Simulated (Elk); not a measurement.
Band structure of C (P-1, 2 atoms in the cell).

```yaml
crystal:
  lattice:
    - [2.18163, 0.00000, 0.00000]
    - [-1.09082, 1.88935, 0.00000]
    - [0.00000, 0.00000, 3.54209]
  atoms:
    - { symbol: C, position: [0.29410, 0.64514, 0.25093] }
    - { symbol: C, position: [0.70590, 0.35486, 0.74907] }
```

Method: PBE, all-electron FP-LAPW, Elk's shipped species files, APW+lo basis with extra local orbitals run with Elk.

Settings: xctype = 20; rgkmax = 7.5; stype = 0; swidth = 0.00183747 Ha; ngridk = 14 14 8; gmaxvr = 14 1/bohr; nxlo = 2; lorbcnd = true; lmaxi = 3; maxscl = 100.

The starting cell was generated: these elements placed on a structure prototype, without a prior relaxation; it need not be a known phase or ordering of this composition. Its atoms were displaced at random from the sites of space group no. 194. Values depend on the basis (sphere radii, cutoffs, local orbitals), which need not be converged.

Levels in eV from the Fermi level, bands 1 to 8:
| point | 1 | 2 | 3 | 4 | 5 | 6 | 7 | 8 |
|---|---|---|---|---|---|---|---|---|
| Γ | -18.59 | -9.14 | -8.46 | 6.00 | 6.67 | 7.60 | 8.29 | 8.31 |
| M | -10.15 | -9.82 | -2.08 | -2.07 | -0.80 | 0.67 | 2.37 | 6.37 |
| K | -8.12 | -7.48 | -5.94 | -0.02 | 0.16 | 0.18 | 0.27 | 1.71 |
| A | -16.14 | -16.05 | 1.74 | 1.85 | 7.09 | 7.14 | 7.17 | 7.18 |
| L | -7.93 | -7.85 | -7.46 | -7.38 | 4.05 | 4.12 | 4.67 | 4.68 |
| H | -6.03 | -5.95 | -5.24 | -5.16 | -3.63 | -3.56 | 5.79 | 5.81 |

Bands cross the Fermi level along this path, so the cell is metallic at this level.
